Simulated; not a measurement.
Starting structure for Au on the 1x1 (111) surface of fcc Cu, one in a 2x2 cell, started at the site 'hollow Cu-Cu-Cu over Cu at depth 4.1 Å'.

```yaml
crystal:
  lattice:
    - [5.13360, 0.00000, 0.00000]
    - [-2.56680, 4.44582, 0.00000]
    - [0.00000, 0.00000, 25.50000]
  atoms:
    - { symbol: Cu, position: [0.16667, 0.33333, 0.37817] }
    - { symbol: Cu, position: [0.16667, 0.83333, 0.37817] }
    - { symbol: Cu, position: [0.66667, 0.33333, 0.37817] }
    - { symbol: Cu, position: [0.66667, 0.83333, 0.37817] }
    - { symbol: Cu, position: [0.33333, 0.16667, 0.45940] }
    - { symbol: Cu, position: [0.33333, 0.66667, 0.45940] }
    - { symbol: Cu, position: [0.83333, 0.16667, 0.45940] }
    - { symbol: Cu, position: [0.83333, 0.66667, 0.45940] }
    - { symbol: Cu, position: [0.00000, 0.00000, 0.54060] }
    - { symbol: Cu, position: [0.00000, 0.50000, 0.54060] }
    - { symbol: Cu, position: [0.50000, 0.00000, 0.54060] }
    - { symbol: Cu, position: [0.50000, 0.50000, 0.54060] }
    - { symbol: Cu, position: [0.16667, 0.33333, 0.62183] }
    - { symbol: Cu, position: [0.16667, 0.83333, 0.62183] }
    - { symbol: Cu, position: [0.66667, 0.33333, 0.62183] }
    - { symbol: Cu, position: [0.66667, 0.83333, 0.62183] }
    - { symbol: Au, position: [0.33333, 0.16667, 0.71281] }
```

All values below come from PBE (plane waves to 420 eV, PAW).

Slab: 17 atoms, 6.2 Å thick at the start under the adsorbate (thin: gaps and levels are the slab's own); k 6x6x1, smearing 0.1 eV, dipole-corrected; 8 atoms held, the rest relaxed; held to the start's symmetry, so lower structures may exist; no spin, no spin-orbit, no U, no dispersion correction. Held atoms (counted from 1): 1, 2, 3, 4, 5, 6, 7, 8.

### Question
Which atoms move most when this structure relaxes, how far, and what energy is gained?

### Answer
the energy falls by 0.22 eV. At the end it is bonded to 3 Cu. In PBE it is, or lies within 0.03 eV of, the lowest of the starts that converged. Moves over a fifth of the largest (Å, atoms counted from 1):

```
atom    Δx    Δy     Δz
----  ----  ----  -----
Au17  0.00  0.00  -0.26
```

Path of the relaxation:

| step | E − E_final (eV) | largest force component (eV/Å) |
|---|---|---|
| 1 | 0.220 | 1.436 |
| 2 | 0.015 | 0.351 |
| 3 | 0.003 | 0.139 |
| 4 | 0.001 | 0.072 |
| 5 | 0.000 | 0.004 |
